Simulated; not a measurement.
# Effect of O interstitial (started 2.14 Å from the nearest host atom), symmetric start on ZnInGaO4

Start from a 21-atom supercell of ZnInGaO$_{4}$ (an ordered model with Ga and Zn in separate layers, where the real crystal mixes them on one site; space group R3m, No. 160; a = 3.315 Å, c = 25.751 Å (hexagonal axes)) at its relaxed geometry.

The change: a neutral O interstitial (started 2.14 Å from the nearest host atom), symmetric start, atoms relaxed at fixed cell.

Level of theory: plane-wave PAW DFT at the PBEsol level (unnamed code 420 eV), no SOC. Γ-centred 3×5×5 mesh, Fermi–Dirac width 0.01 eV.

```yaml
pressure: 5.2 GPa (base 0.0 GPa)
gap_of_the_supercell: zero (base 1.17 eV)
final_site_of_the_added_atom: 3 Ga at 1.83–1.86 Å (trigonal pyramidal)
```

Final structure:

```xyz
22
Lattice="1.6574 0.9569 8.5837 -4.9721 2.8707 0.0000 0.0000 -5.7413 0.0000" Properties=species:S:1:pos:R:3 pbc="T T T"
In     0.0076    -1.9347     8.5968
In    -1.6435     0.9649     8.5950
In    -3.3291    -1.8967     8.5968
Ga    -1.5278    -2.9710     5.5484
Ga    -3.4357    -0.0699     5.5121
Ga    -0.0221     0.1623     5.5484
Zn    -0.0057    -1.8277     3.0545
Zn    -1.7453     0.9061     3.0257
Zn    -3.2430    -1.9617     3.0545
O     -1.5736    -2.9402     3.4346
O     -3.4030    -0.0509     3.4384
O     -0.0183     0.1073     3.4346
O     -0.0084    -1.6465     5.1860
O     -1.8751     0.8312     5.2838
O     -3.0875    -2.0547     5.1860
O     -1.7414    -2.8139     7.5235
O     -3.2299     0.0490     7.5563
O      0.0072    -0.1011     7.5235
O      0.0017    -1.8851     1.1004
O     -1.6767     0.9457     1.0381
O     -3.2891    -1.9266     1.1004
O      0.0337    -3.8081     6.1041
```

Other magnetic orders, which the real material may have, were not ruled out. In so small a cell the defect repeats every few ångströms: this is an ordered compound, not a dilute defect. The defect started on the symmetric site and kept its symmetry, so it may sit on a saddle. Gaps under 0.05 eV are given as zero. The defect cell is spin-polarised and ends with 2.0 μB.
